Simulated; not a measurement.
TiO2, response to strain

Consider TiO$_{2}$ in the anatase structure (space group I4_1/amd, No. 141).

```xyz
6
Lattice="-1.8994 1.8994 4.8504 1.8994 -1.8994 4.8504 1.8994 1.8994 -4.8504" Properties=species:S:1:pos:R:3 pbc="T T T"
Ti     0.0000     1.8994     2.4252
Ti     0.0000     0.0000     0.0000
O      0.0000     1.8994     0.4224
O      0.0000     0.0000     7.6979
O      0.0000     0.0000     2.0028
O      0.0000     1.8994     4.4279
```

Cartesian axes are those of the cell as printed.

Strains are applied to the cell and any free atomic positions relax.

Computed with Kohn–Sham DFT with the PBE functional, run with PAW and 420 eV plane waves, no spin-orbit coupling.

Notes on the quantities. energy relative to the base: free energy F.

| change | volume per atom | band gap | width of the top valence band | energy relative to the base |
|---|---|---|---|---|
| base | 11.67 Å³ | 2.13 eV | 0.84 eV | 0 meV/atom |
| uniaxial strain ε_zz = −3.00 % | 11.32 Å³ | 2.04 eV | 0.89 eV | +6.3 meV/atom |
| uniaxial strain ε_zz = −2.40 % | 11.39 Å³ | 2.06 eV | 0.88 eV | +4.0 meV/atom |
| uniaxial strain ε_zz = −1.80 % | 11.46 Å³ | 2.08 eV | 0.87 eV | ? |
| uniaxial strain ε_zz = −1.20 % | 11.53 Å³ | ? | 0.86 eV | +1.0 meV/atom |
| uniaxial strain ε_zz = −0.60 % | 11.60 Å³ | ? | 0.85 eV | +0.2 meV/atom |

### Question
What belongs in the blanks?

### Answer

- uniaxial strain ε_zz = −1.80 %, energy relative to the base: +2.3 meV/atom
- uniaxial strain ε_zz = −1.20 %, band gap: 2.10 eV
- uniaxial strain ε_zz = −0.60 %, band gap: 2.11 eV

Stability against distortions was not tested. All final runs are without spin polarisation.
